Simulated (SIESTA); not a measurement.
**A series of runs on Zn3P2O8 (P2_1/c, 26 atoms in the cell)**

```
Zn3(PO4)2
1.0
    5.16101     0.00000     0.00000
    0.00000     8.64656     0.00000
   -4.40772     0.00000     7.68045
Zn P O
6 4 16
Direct
  0.95528   0.86211   0.37986
  0.04472   0.13789   0.62014
  0.04472   0.36211   0.12014
  0.95528   0.63789   0.87986
  0.00000   0.50000   0.50000
  0.00000   0.00000   0.00000
  0.66387   0.19111   0.19637
  0.33613   0.80889   0.80363
  0.33613   0.69111   0.30363
  0.66387   0.30889   0.69637
  0.81698   0.35672   0.25224
  0.18302   0.64328   0.74776
  0.18302   0.85672   0.24776
  0.81698   0.14328   0.75224
  0.80678   0.08006   0.35972
  0.19322   0.91994   0.64028
  0.19322   0.58006   0.14028
  0.80678   0.41994   0.85972
  0.31813   0.19798   0.12705
  0.68187   0.80202   0.87295
  0.68187   0.69798   0.37295
  0.31813   0.30202   0.62705
  0.72558   0.36928   0.55122
  0.27442   0.63072   0.44878
  0.27442   0.86928   0.94878
  0.72558   0.13072   0.05122
```

Base run A: LDA PW92, numerical atomic orbitals DZP, PseudoDojo LDA standard norm-conserving potentials (rewritten from UPF to PSML) (SIESTA), self-consistent single point.

Its settings: XC.functional = LDA; XC.authors = PW92; potentials = PseudoDojo LDA standard; PAO.BasisSize = DZP; PAO.EnergyShift = 0.01 Ry; MeshCutoff = 400 Ry; kgrid.MonkhorstPack = 5 3 3; OccupationFunction = FD; ElectronicTemperature = 10 K; MaxSCFIterations = 150; SCF.Mixer.Method = Pulay; SCF.Mixer.Weight = 0.2; SCF.Mixer.History = 8; SCF.DM.Tolerance = 1.0E-05.

The starting cell comes from a database of computed structures (which also holds hypothetical and non-ambient phases and stackings), without a prior relaxation at this level. Its lattice was rescaled by a random factor within 2.5 % of one. Values carry the incompleteness of an atom-centred basis. In the base run, with a pressure of about -15 GPa the cell is away from its equilibrium volume at this level.

ΔF is the free energy per atom less that of run A. 

Run A gave: pressure (GPa) -14.65; largest force (eV/Å) 0.481; gap on the mesh (eV) 3.718; iterations 14.

Runs:
- B: MaxSCFIterations, SCF.Mixer.History = 300, 1
- C: MaxSCFIterations, SCF.Mixer.History = 300, 2
- D: MaxSCFIterations, SCF.Mixer.History = 300, 3
- E: MaxSCFIterations, SCF.Mixer.History = 300, 5
- F: MaxSCFIterations, SCF.Mixer.History = 300, 10
- G: MaxSCFIterations, SCF.Mixer.History = 300, 15

### Question
Which runs reach the base run's state, and which is quickest in iterations?

### Answer
Runs B, C, D, E, F, G reached the same state as A (within 1 meV/atom). The fewest iterations to that state were 14 (A, F, G); the most were 20.

| run | ΔF (meV/atom) | pressure (GPa) | largest force (eV/Å) | gap on the mesh (eV) | iterations |
|---|---|---|---|---|---|
| A | 0.00 | -14.65 | 0.481 | 3.718 | 14 |
| B | 0.00 | -14.65 | 0.481 | 3.718 | 20 |
| C | 0.00 | -14.65 | 0.481 | 3.718 | 20 |
| D | 0.00 | -14.65 | 0.481 | 3.718 | 17 |
| E | 0.00 | -14.65 | 0.481 | 3.718 | 15 |
| F | 0.00 | -14.65 | 0.481 | 3.718 | 14 |
| G | 0.00 | -14.65 | 0.481 | 3.718 | 14 |
